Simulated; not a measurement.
wurtzite CdTe, (0001) cell, strained to MgTe (CdTe held in this type, which need not be the stable form; held in plane at the lattice of MgTe): strain -1.40 and -1.40 % in plane, +1.05 % along the normal after relaxing.

```
CELL_PARAMETERS angstrom
      4.60912     0.00000     0.00000
     -2.30456     3.99161     0.00000
      0.00000     0.00000     7.74639
ATOMIC_POSITIONS crystal
  Cd 0.33333 0.66667 0.00302
  Te 0.33333 0.66667 0.37298
  Cd 0.66667 0.33333 0.50302
  Te 0.66667 0.33333 0.87298
```

Values marked by level come from PBE (plane waves to 420 eV, PAW); HSE06 (plane waves to 420 eV, PAW); HSE06 with spin-orbit coupling (plane waves to 420 eV, PAW). Geometries and values that name no level are of the first. Values not marked SOC have no spin–orbit coupling. PBE relaxations ran on a 9×9×4 k-point mesh; Fermi–Dirac width 0.01 eV. HSE06 ran on meshes of its own (6×6×3, 6×6×2); its edges and gaps are taken over the mesh and over extra points off it, mostly where PBE has its edges.

All levels ran on one geometry.

| level | mesh | gap (eV) | valence edge over the mean potential (eV) | conduction edge (eV) |
|---|---|---|---|---|
| HSE06 | 6×6×3 | 1.45 | -0.49 | 0.96 |
| HSE06+SOC | 6×6×2 | 1.15 | -0.18 | 0.97 |
